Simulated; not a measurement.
**SnSe with two functionals, strain tensor (xx, yy, zz, yz, xz, xy) = (+1.03, −1.25, −1.99, −0.86, −0.90, +1.38) %**

Start from SnSe in the rock salt structure (space group Fm-3m, No. 225; a = 6.0604 Å). Axes: x, y, z lie along the cube axes.

(Cell as relaxed with PBE.)

Levels (PAW, earlier PAW set): PBE (420 eV, no spin-orbit coupling); r2SCAN (500 eV, no spin-orbit coupling).

Each level relaxes its own structure.

```
base                         PBE       r2SCAN
-------------------  -----------  -----------
volume per atom         27.82 Å³     27.26 Å³
lattice parameter a  11.453 bohr  11.375 bohr
```

Modification: strain tensor (xx, yy, zz, yz, xz, xy) = (+1.03, −1.25, −1.99, −0.86, −0.90, +1.38) %; the atoms relax in the strained cell.

```tsv
quantity	PBE	r2SCAN
energy relative to the base (free energy F)	+9.4 meV/atom	…
shortest interatomic distance	5.613 bohr	…
pressure (mean of the normal stresses, compression positive)	1.2 GPa	…
```

### Question
Given the PBE results, estimate those of r2SCAN.

### Answer

- energy relative to the base (free energy F), r2SCAN: +10 meV/atom
- shortest interatomic distance, r2SCAN: 5.575 bohr
- pressure (mean of the normal stresses, compression positive), r2SCAN: 1.4 GPa

PBE's energy relative to the base lies 0.7 meV/atom below r2SCAN's; PBE's shortest interatomic distance lies 0.038 bohr above r2SCAN's (0.7 %). Neither level is exact; r2SCAN is the comparison here, not a measurement.

Whether these cells are dynamically stable was not tested. All final runs are without spin polarisation.
